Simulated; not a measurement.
**Response to strain in MgO**

Base system: MgO in the rock salt structure (space group Fm-3m, No. 225; a = 4.254 Å). Axes: x, y, z lie along the cube axes.

Strains are applied to the cell and any free atomic positions relax; under biaxial strain the out-of-plane vector relaxes too.

Method: PBE (plane waves to 420 eV, PAW, no spin-orbit coupling).

Candidates:
(a) biaxial strain −1.50 %, plane normal [001], relaxed out of plane
(b) biaxial strain −3.00 %, plane normal [001], relaxed out of plane
(c) biaxial strain +3.00 %, plane normal [001], relaxed out of plane
(d) biaxial strain +2.50 %, plane normal [001], relaxed out of plane

Problem. Order them by out-of-plane strain, highest first.

Solution. (b) biaxial strain −3.00 %, plane normal [001], relaxed out of plane (+2.22 %), (a) biaxial strain −1.50 %, plane normal [001], relaxed out of plane (+1.06 %), (d) biaxial strain +2.50 %, plane normal [001], relaxed out of plane (-1.56 %), (c) biaxial strain +3.00 %, plane normal [001], relaxed out of plane (-1.85 %)

Stability against distortions was not tested.

The program is a quantum-chemistry and plane-wave code.
